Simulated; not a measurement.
An input (PBEsol, spin-orbit coupling left out):

Input:
```yaml
crystal:
  lattice:
    - [5.7969326324, 0, -2.8277253989]
    - [-2.8984663162, 5.0202909236, 0]
    - [2.8984663162, 0, 8.4831761967]
  atoms:
    - { symbol: W, position: [0.0021578132, 0.0114740429, 0.0014266856] }
    - { symbol: W, position: [-0.0002285561, 0.4991536283, 0.0045375783] }
    - { symbol: W, position: [0.4280133295, -0.0037432244, 0.1429916596] }
    - { symbol: W, position: [0.286469694, 0.0023169793, 0.4278161724] }
    - { symbol: W, position: [0.1463764402, 0.0042424151, 0.7133189132] }
    - { symbol: W, position: [0.4273844792, 0.500600151, 0.1466065505] }
    - { symbol: W, position: [0.2856078793, 0.5008174021, 0.4298662179] }
    - { symbol: W, position: [0.1414399936, 0.5042417539, 0.7138285218] }
    - { symbol: W, position: [0.8587836919, 0.0033576984, 0.2920643197] }
    - { symbol: W, position: [0.7168031112, 0.007242216, 0.5737820669] }
    - { symbol: W, position: [0.5689579, -0.0129291548, 0.854190727] }
    - { symbol: W, position: [0.8605876466, 0.5030870108, 0.2883040183] }
    - { symbol: W, position: [0.7247072045, 0.5075553142, 0.5665373188] }
    - { symbol: W, position: [0.5681134884, 0.4977033017, 0.8546646914] }
    - { symbol: C, position: [0.2055078417, 0.1672987523, 0.2335048088] }
    - { symbol: C, position: [0.2181382057, 0.6739457695, 0.2390876287] }
    - { symbol: C, position: [0.645860801, 0.1663909219, 0.3822238372] }
    - { symbol: C, position: [0.4916581531, 0.1662403079, 0.6662802539] }
    - { symbol: C, position: [0.361710213, 0.1682763893, 0.9509739893] }
    - { symbol: C, position: [0.6390334468, 0.6704730267, 0.3799960672] }
    - { symbol: C, position: [0.5018462267, 0.6672289579, 0.6674806656] }
    - { symbol: C, position: [0.3629377023, 0.6694009361, 0.9515544045] }
    - { symbol: C, position: [0.0642151455, 0.1580958385, 0.5234495133] }
    - { symbol: C, position: [0.9305118538, 0.1649552589, 0.8099096281] }
    - { symbol: C, position: [0.7847839861, 0.171715769, 0.0961301643] }
    - { symbol: C, position: [0.0663262283, 0.6614278769, 0.5203189679] }
    - { symbol: C, position: [0.9304219091, 0.6644706458, 0.807018434] }
    - { symbol: C, position: [0.7885683023, 0.6641627488, 0.0950965318] }
    - { symbol: Li, position: [0.2464245112, 0.3354344031, 0.8334547676] }
basis: { ecutwfc: 420, ecutrho_ratio: 4, xc_grid: 2, fft_grid_basis: typed }
kpoints: { mp_grid: { grid: [6, 7, 4] } }
hamiltonian:
  xc: pbesol
  dispersion: none
  pseudopotentials: { kind: paw }
scf: { occupations: { method: fermi_dirac, width: 0.05 }, convergence: { dr2_threshold: 0.0000000029 } }
relax: { f_tol: 0.02, max_steps: 45 }
output: { forces: true, stress: true }
checkpoint: { write: state.ck, write_every: 1000 }
```

Problem. Which symmetry and how many k-points will the program report, and about how many plane waves at Γ?

Solution. Space group P1 (ITA 1) with 1 operations, k-points 86 of 168, and 5647 plane waves at Γ.

Problem. And the final pressure?

Solution. 8.01 GPa (compression positive).

The cell is small, so the values are those of an ordered compound at a high defect concentration; dilute-limit values will differ. The final runs are not spin-polarised. The cell was made from WC (space group P-6m2, No. 187) by this change: Li interstitial (started 1.82 Å from the nearest host atom). The defect cell is not spin-polarised.
